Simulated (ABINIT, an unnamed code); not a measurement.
An ABINIT input for a self-consistent single point of NbIr3 (Pm-3m, 4 atoms in the cell) (DFT, PBEsol, plane waves, norm-conserving pseudopotentials (PseudoDojo nc-sr-04 PBEsol standard)):

```
# NbIr3, PseudoDojo nc-sr-04 PBEsol standard
pp_dirpath "./"
pseudos "Nb.upf, Ir.upf"
acell 3.9439350000 3.9439350000 3.9439350000 Angstrom
rprim
         1.0000000000    0.0000000000    0.0000000000
         0.0000000000    1.0000000000    0.0000000000
         0.0000000000    0.0000000000    1.0000000000
natom 4
ntypat 2
znucl 41 77
typat 1 2 2 2
xred
         0.0000000000    0.0000000000    0.0000000000
         0.5000000000    0.5000000000    0.0000000000
         0.0000000000    0.5000000000    0.5000000000
         0.5000000000    0.0000000000    0.5000000000
ecut 41
ixc -116133
occopt 3
tsmear 0.05 eV
nband 41
kptopt 1
ngkpt 8 8 8
nshiftk 1
shiftk 0 0 0
nstep 50
toldfe 1.0e-09
prtwf 0
prtden 0
prtvol 1
```

Task: Write the same calculation as an input for the unnamed code.

Result: One input that does it (others would too):

Unnamed-code input:
```yaml
# NbIr3
crystal:
  lattice:
    - [3.943935, 0.000000, 0.000000]
    - [0.000000, 3.943935, 0.000000]
    - [0.000000, 0.000000, 3.943935]
  atoms:
    - { symbol: Nb, position: [0.000000, 0.000000, 0.000000] }
    - { symbol: Ir, position: [0.500000, 0.500000, 0.000000] }
    - { symbol: Ir, position: [0.000000, 0.500000, 0.500000] }
    - { symbol: Ir, position: [0.500000, 0.000000, 0.500000] }
basis:
  ecutwfc: 420.0
kpoints:
  mp_grid: { grid: [8, 8, 8] }
hamiltonian:
  xc: pbesol
  pseudopotentials: { paw: { folder: ./paw }, kind: paw }
scf:
  occupations: { method: fermi_dirac, width: 0.05 }
output:
  forces: true
  eigenvalues: true
  stress: true
```

Basis, cutoffs, solver keys and any potentials are the target program's own. This input uses DFT, PBEsol, plane waves, PAW files made with PBE. Both were run: pressure -14.96 GPa in ABINIT and -14.82 in the unnamed code. The unnamed code's pressure is the one without its finite-basis correction.

On the unnamed code: the starting cell comes from a database of computed structures (which also holds hypothetical and non-ambient phases and stackings), without a prior relaxation at this level. Its lattice was rescaled by a random factor within 2.5 % of one. Spin polarisation is off. With a pressure of about -15 GPa the cell is away from its equilibrium volume at this level.

On ABINIT: the starting cell comes from a database of computed structures (which also holds hypothetical and non-ambient phases and stackings), without a prior relaxation at this level. Its lattice was rescaled by a random factor within 2.5 % of one. Spin polarisation is off. With a pressure of about -15 GPa the cell is away from its equilibrium volume at this level.
